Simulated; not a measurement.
Start from CsPbBr3 in the cubic perovskite structure (space group Pm-3m, No. 221; a = 5.872 Å). Axes: x, y, z lie along the cube axes.

Now apply this change: a pure shear with ε_yz = ε_zy = 0.0086, atoms relaxed at fixed cell.

Levels (PAW): PBEsol (420 eV, no SOC); r2SCAN (500 eV, no spin-orbit coupling); HSE06 (420 eV, scalar-relativistic without spin-orbit coupling).

At the geometry relaxed with PBEsol, these levels gave the following band gaps, in shuffled order: (a) 2.08 eV, (b) 1.86 eV, (c) 1.40 eV.

Question: Match each gap to its level.

Answer: (a) HSE06; (b) r2SCAN; (c) PBEsol.

Single points use the geometry relaxed with PBEsol. HSE06 gaps are upper bounds (no full band path). Spin-orbit coupling, missing from the scalar runs, can matter with Pb. The cells carry an imposed strain or load. No phonon test of stability was made. Many cubic perovskites are stable only at high temperature; tilts and polar distortions were not tested. This is not the structure that CsPbBr3 has at room temperature and ambient pressure.
